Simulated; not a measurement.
# Worked sum: formation energy of Ca(HO)2 (P-3m1) from the elements

Consider the formation energy of Ca(HO)2 (P-3m1) from the elements. Reaction: Ca (fcc) + H2 (gas) + O2 (gas) → Ca(HO)2 (P-3m1). The sign is products less reactants. The value is per atom of the solid.

Ca(HO)2 (P-3m1), 5 atoms in the cell. Conventional cell: a = 3.5863 Å, b = 3.5863 Å, c = 4.7766 Å, α = 90.00°, β = 90.00°, γ = 120.00°.

Method: PAW, neutral cells at 0 K with nuclei at rest, on structures from PBE+D3(BJ). The program runs with its default PAW set. Other levels take these structures. The lattices are those relaxed with PBE+D3(BJ), so at other levels the solids can be strained, which adds to the spread.

Total energies of the cells in eV, at zero smearing width. They compare only within one column; the weights balance every element.

```json
[
 {"cell": "Ca(HO)2 (P-3m1)", "atoms": "5", "weight": "+1", "PBE+D3(BJ)": "-2988.54915", "RPBE": "-2995.90403"},
 {"cell": "Ca (fcc)", "atoms": "1", "weight": "−1", "PBE+D3(BJ)": "-1817.09665", "RPBE": "-1821.19189"},
 {"cell": "H2 (gas)", "atoms": "2", "weight": "−1", "PBE+D3(BJ)": "-31.74691", "RPBE": "-32.07149"},
 {"cell": "O2 (gas)", "atoms": "2", "weight": "−1", "PBE+D3(BJ)": "-1129.94420", "RPBE": "-1133.88935"}
]
```

PBE+D3(BJ): (-2988.54915) − (-1817.09665) − (-31.74691) − (-1129.94420) = -9.761 eV; dividing by 5 atoms gives -1.95 eV/atom.

RPBE: (-2995.90403) − (-1821.19189) − (-32.07149) − (-1133.88935) = -8.751 eV; dividing by 5 atoms gives -1.75 eV/atom.

What follows from the PBE+D3(BJ) value: A formula unit of Ca(HO)2 has 5 atoms, so it forms with -1.9523 × 5 = -9.761 eV, or -941.8 kJ/mol at 96.485 kJ/mol per eV.
